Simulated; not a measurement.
Take PbS (space group Cmcm, No. 63; a = 4.129 Å, b = 11.735 Å, c = 4.259 Å; a cell from a computed database, its experimental status unchecked) as the base. Axes: x, y, z lie along a, b, c of the conventional cell.

All numbers come from r2SCAN+rVV10 (PAW; 500 eV plane waves; spin-orbit coupling left out).

Base values:

- Band gap: 1.34 eV
- Pressure: 0.00 GPa
- Volume per atom: 25.80 Å³
- Gap character: indirect, k = (0.444, -0.444, 3/8) in the run's primitive reciprocal basis → near Y (12 % along Y–C₀)

The change: compressive biaxial strain of 1.57 % in the plane normal to [001], as in epitaxy on a mismatched substrate; the out-of-plane cell vector and the atoms relax.

Q: Estimate the effect on the band gap.

A: The band gap falls by 0.03 eV, from 1.34 eV to 1.31 eV.

Q: What happens to the pressure?

A: The pressure (mean of the normal stresses, compression positive) goes from zero to 0.64 GPa.

Q: How does this affect the volume per atom?

A: The volume per atom decreases by 0.49 Å³ to 25.31 Å³.

Q: How does this affect the gap character?

A: The gap stays indirect, but the conduction-band minimum moves from near Y to the line Σ₀–Γ (27 % along). The highest valence-band point found stays at the equivalent mesh point, which reads (0, 0.444, 3/8) in the strained run's different primitive reciprocal basis.

The valence-band maximum was sought only on a 9 × 9 × 8 k-mesh and along the band path. The true maximum may lie between mesh points, so both gaps may be somewhat too large, and a change as small as 0.03 eV is uncertain. With Pb present, leaving out spin-orbit coupling can change the band edges. Stability against distortions was not tested. This is not the structure that PbS has at room temperature and ambient pressure.
